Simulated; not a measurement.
# ScAl3: response to strain

Start from ScAl3 in the Cu3Au type structure (space group Pm-3m, No. 221; relaxed with 0.1 eV smearing).

```
ScAl3
1.0
    4.10667     0.00000     0.00000
    0.00000     4.10667     0.00000
    0.00000     0.00000     4.10667
Al Sc
3 1
Cartesian
  0.00000   2.05334   2.05334
  2.05334   2.05334   0.00000
  2.05334   0.00000   2.05334
  0.00000   0.00000   0.00000
```

Cartesian axes are those of the cell as printed.

Strains are applied to the cell and any free atomic positions relax; under biaxial strain the out-of-plane vector relaxes too.

Computed with PBE, no spin-orbit coupling.

Notes on the quantities. energy relative to the base: free energy F; pressure: mean of the normal stresses, compression positive.

```csv
variant,energy relative to the base,space group,pressure,volume per atom
base,0 meV/atom,Pm-3m (No. 221),0.0 GPa,17.31 Å³
"biaxial strain −1.46 %, plane normal [001], relaxed out of plane",+4.8 meV/atom,P4/mmm (No. 123),2.1 GPa,16.92 Å³
isotropic strain −5.21 %,+134 meV/atom,Pm-3m (No. 221),19.2 GPa,14.75 Å³
isotropic strain +4.33 %,+69 meV/atom,Pm-3m (No. 221),___,19.66 Å³
uniaxial strain ε_yy = −0.95 %,___,P4/mmm (No. 123),0.8 GPa,17.15 Å³
uniaxial strain ε_zz = +1.06 %,+1.1 meV/atom,P4/mmm (No. 123),-0.9 GPa,17.50 Å³
uniaxial strain ε_zz = +1.08 %,+1.1 meV/atom,P4/mmm (No. 123),-0.9 GPa,17.50 Å³
uniaxial strain ε_zz = +5.33 %,+25 meV/atom,P4/mmm (No. 123),___,18.24 Å³
tensor shear ε_xz = +0.73 %,+0.8 meV/atom,Cmmm (No. 65),0.0 GPa,17.31 Å³
tensor shear ε_yz = +2.43 %,+9.0 meV/atom,Cmmm (No. 65),0.3 GPa,17.30 Å³
```

Q: Some entries are withheld; estimate them.

A: 
- isotropic strain +4.33 %, pressure: -8.4 GPa
- uniaxial strain ε_yy = −0.95 %, energy relative to the base: +0.9 meV/atom
- uniaxial strain ε_zz = +5.33 %, pressure: -3.8 GPa

No phonon test of stability was made. The final runs are not spin-polarised.
